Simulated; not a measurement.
Start from GaN in the zinc blende structure (space group F-43m, No. 216; a = 4.549 Å).

Structures relaxed with PBE, PAW, 420 eV (spin-orbit coupling left out).

Base:

Simulated powder pattern, Cu Kα1, λ = 1.54056 Å (kinematic, ideal powder, no thermal factors, no anomalous dispersion; the 8 strongest lines at most, above 2 %, up to 2θ = 90°):

| 2θ (°) | I/Imax (%) | hkl |
|---|---|---|
| 34.11 | 100 | (111) |
| 39.59 | 33 | (200) |
| 57.24 | 42 | (220) |
| 68.34 | 37 | (311) |
| 71.84 | 7.8 | (222) |
| 85.28 | 6.1 | (400) |

The change: a fraction x = 0.75 of the Ga sites is given to In, ordered in a cell of 8 atoms (starting symmetry P-4m2) and fully relaxed.

Starting cell:

```yaml
crystal:
  lattice:
    - [0.00000, -2.46659, -2.46659]
    - [0.00000, -2.46659, 2.46659]
    - [-9.86637, 0.00000, 0.00000]
  atoms:
    - { symbol: N, position: [0.50000, 0.00000, 0.62500] }
    - { symbol: N, position: [0.00000, 0.50000, 0.37500] }
    - { symbol: N, position: [0.50000, 0.00000, 0.12500] }
    - { symbol: N, position: [0.00000, 0.50000, 0.87500] }
    - { symbol: In, position: [0.00000, 0.00000, 0.00000] }
    - { symbol: Ga, position: [0.50000, 0.50000, 0.75000] }
    - { symbol: In, position: [0.00000, 0.00000, 0.50000] }
    - { symbol: In, position: [0.50000, 0.50000, 0.25000] }
```

Predict the new powder pattern.


Simulated powder pattern, Cu Kα1, λ = 1.54056 Å (kinematic, ideal powder, no thermal factors, no anomalous dispersion; the 8 strongest lines at most, above 2 %, up to 2θ = 90°):

```json
[
 {"2θ (°)": "31.45", "I/Imax (%)": "100", "hkl": "(102)"},
 {"2θ (°)": "36.25", "I/Imax (%)": "12", "hkl": "(004)"},
 {"2θ (°)": "36.59", "I/Imax (%)": "25", "hkl": "(110)"},
 {"2θ (°)": "52.45", "I/Imax (%)": "26", "hkl": "(114)"},
 {"2θ (°)": "52.70", "I/Imax (%)": "14", "hkl": "(200)"},
 {"2θ (°)": "62.23", "I/Imax (%)": "12", "hkl": "(106)"},
 {"2θ (°)": "62.68", "I/Imax (%)": "26", "hkl": "(212)"},
 {"2θ (°)": "85.88", "I/Imax (%)": "9.4", "hkl": "(216)"}
]
```

The indices refer to each structure's own conventional cell; one index is shown for lines that coincide. The space group is now P-4m2 (No. 115).

These are small ordered cells, not random alloys; other orderings at the same x differ. Stability against distortions was not tested. The final runs are not spin-polarised. This is not the structure that GaN has at room temperature and ambient pressure.
